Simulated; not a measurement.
Consider CdS in the zinc blende structure (space group F-43m, No. 216; a = 5.927 Å).

The values are results of PBE, no spin-orbit coupling, not measurements.

One change was made to it. Results:

| quantity | base | after |
|---|---|---|
| band gap | 1.04 eV | zero |
| density | 4.61 g/cm³ | 7.18 g/cm³ |
| shortest interatomic distance | 256.6 pm | 259.4 pm |

Which of these changes matches the shifts?
(A) Cd → Hg
(B) Cd → Ag
(C) S → Pt

A, Cd → Hg. For comparison, the density in the other runs: Cd → Ag gives 5.03 g/cm³; S → Pt gives 8.86 g/cm³.

With Hg and Pt present, leaving out spin-orbit coupling can change the band edges. Whether these cells are dynamically stable was not tested. As relaxed here, AgS and CdPt are hypothetical phases, not in the database extracts checked. The final runs are not spin-polarised. An odd electron count without spin: AgS. The zero or small gap of HgS can change with the level of theory.
